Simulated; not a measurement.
A computed series for ScCuO2: response to strain

Start from ScCuO2 (space group P6_3/mmc, No. 194; a = 3.2029 Å, c = 11.2843 Å). Axes: x lies along a and z along c of the hexagonal cell.

Strains are applied to the cell and any free atomic positions relax.

The values are results of DFT with PBEsol, PAW potentials and a 420 eV plane-wave cutoff, without spin-orbit coupling, not measurements.

Computed cases, in order: uniaxial strain ε_xx = −3.00 %; uniaxial strain ε_xx = −2.25 %; uniaxial strain ε_xx = −1.50 %; uniaxial strain ε_xx = −0.75 %; the unstrained base.

### Question
Between which two neighbouring cases does the gap turn between direct and indirect?

### Answer
Between uniaxial strain ε_xx = −0.75 % (2.30 eV, indirect, S → Y) and the unstrained base (2.33 eV, direct at M). The whole series: uniaxial strain ε_xx = −3.00 %: 2.19 eV, indirect, S → Y; uniaxial strain ε_xx = −2.25 %: 2.23 eV, indirect, S → Y; uniaxial strain ε_xx = −1.50 %: 2.26 eV, indirect, S → Y; uniaxial strain ε_xx = −0.75 %: 2.30 eV, indirect, S → Y; the unstrained base: 2.33 eV, direct at M.

No phonon test of stability was made. No Hubbard U is applied. All final runs are without spin polarisation. k-point labels follow each cell's own Brillouin zone.
